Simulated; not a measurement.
A computed series for Mg2Ge: response to strain

The parent structure is Mg2Ge in the anti-fluorite structure (space group Fm-3m, No. 225; a = 6.421 Å). Axes: x, y, z lie along the cube axes.

Strains are applied to the cell and any free atomic positions relax.

All numbers come from an electronic-structure code, PBE, PAW, cutoff 420 eV, no SOC.

Candidates:
(a) isotropic strain +1.44 %
(b) uniaxial strain ε_zz = +1.51 %
(c) isotropic strain −2.96 %

Notes on the quantities. energy relative to the base: free energy F.

Order them by energy relative to the base, lowest first.

(b) uniaxial strain ε_zz = +1.51 % (+1.6 meV/atom), (a) isotropic strain +1.44 % (+6.1 meV/atom), (c) isotropic strain −2.96 % (+30 meV/atom)

Whether these cells are dynamically stable was not tested.
